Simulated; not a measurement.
GaP (F-43m): electron mass 0.345 mₑ, hole mass 0.478 mₑ, dielectric constants ε∞ = 9.35 and ε₀ = 11.4, effective LO phonon energy 49 meV (band masses from PBEsol with spin-orbit coupling, rigid bands, cell and atoms relaxed with PBEsol; dielectric constants and zone-centre modes from r2SCAN on its own relaxed cell).

Q: Estimate a shallow donor's binding energy, its radius and the Mott density in the hydrogenic model.

A: E_d = 13.606 eV × m/ε₀² = 36.1 meV and a = 0.0529 nm × ε₀/m = 1.75 nm; n^(1/3) a = 0.26 gives 3.3e18 cm⁻³. The orbit spans many cells, but GaP's gap is indirect, with several strongly anisotropic electron valleys near X. One isotropic mass is thus a crude stand-in, and valley mixing and the donor's own core potential bind real donors more deeply, so take the energy as a low estimate.

Q: Bracket the exciton binding energy.

A: The reduced mass is 0.200 mₑ, which gives 21.0 meV with ε₀ and 31.2 meV with ε∞. Both lie under the phonon energy, so the ions follow and the static value is the better guide.

Isotropic masses (harmonic means over directions) and a parabolic band; the masses carry the functional's gap error.
